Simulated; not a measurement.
Partial pair distribution functions of a relaxed model of amorphous In21Ga21Zn21O82, broadened by 0.06 Å; density 5.73 g/cm³. Method: PBE, scalar-relativistic without spin-orbit coupling (plane waves to 420 eV, PAW). The usual formal charges leave 4 electrons over, so the level spacing at the Fermi energy parts defect or band states and needn't be the band gap.

It comes from a first-principles melt-quench run, relaxed afterwards. The hot cell started wider than the set density and was brought back towards it in steps. It is a model cell: composition and starting density were chosen by hand, and all elements were melted together. No dispersion term was used. Its density started from a set value of 6.02 and ended at 5.73 g/cm³. Cooling (nominally 190 K/ps over its main leg) ran many orders faster than in experiment, which tends to leave more defects and strain. Values belong to this one cell and scatter from quench to quench. The volume was free in the relaxation, at fixed shape. Stress components on the final sampling reach 0.8 GPa.

```
r (Å)  g In-O  g Ga-O  g In-In  g Ga-Ga
-----  ------  ------  -------  -------
1.60     0.00    0.00     0.00     0.00
1.70     0.00    0.31     0.00     0.00
1.80     0.00    5.11     0.00     0.00
1.90     0.03   10.38     0.00     0.00
2.00     1.15    4.08     0.00     0.00
2.10     5.83    0.93     0.00     0.00
2.20     7.19    0.35     0.00     0.00
2.30     3.81    0.15     0.00     0.00
2.40     1.79    0.16     0.00     0.00
2.50     0.90    0.10     0.00     0.00
2.60     0.39    0.15     0.00     0.19
2.70     0.16    0.09     0.00     0.73
2.80     0.05    0.08     0.00     0.76
2.90     0.00    0.16     0.00     0.97
3.00     0.00    0.36     0.04     1.99
3.10     0.06    0.27     0.39     3.10
3.20     0.27    0.48     0.37     4.18
3.30     0.40    0.63     1.63     3.10
3.40     0.38    0.81     4.87     1.85
3.50     0.48    0.90     4.44     1.43
3.60     0.75    1.15     2.02     1.22
3.70     0.83    1.20     1.75     0.46
3.80     1.08    1.11     1.48     0.35
3.90     0.98    1.23     0.83     1.07
4.00     1.07    1.25     0.76     0.81
4.10     1.24    1.43     0.93     0.96
4.20     1.17    1.15     0.83     0.30
4.30     1.27    1.23     0.87     0.25
4.40     1.10    1.52     0.32     0.09
4.50     1.07    1.77     0.48     0.23
4.60     1.32    1.52     0.40     1.05
4.70     1.25    1.29     0.38     1.40
4.80     1.49    1.16     0.50     0.61
4.90     1.25    1.07     0.35     0.60
5.00     1.17    0.92     0.39     0.91
5.10     1.33    0.89     0.18     1.09
5.20     1.42    0.82     0.41     1.41
5.30     1.29    0.74     0.69     1.24
5.40     1.00    0.71     0.82     0.72
5.50     0.80    0.76     0.78     0.57
5.60     0.83    0.76     0.93     1.33
5.70     0.73    0.81     0.85     1.18
5.80     0.75    0.77     0.81     1.06
5.90     0.68    0.64     1.35     1.09
6.00     0.64    0.74     2.03     1.09
```

Within 2.84 Å each In has 5.71 O neighbours on average.
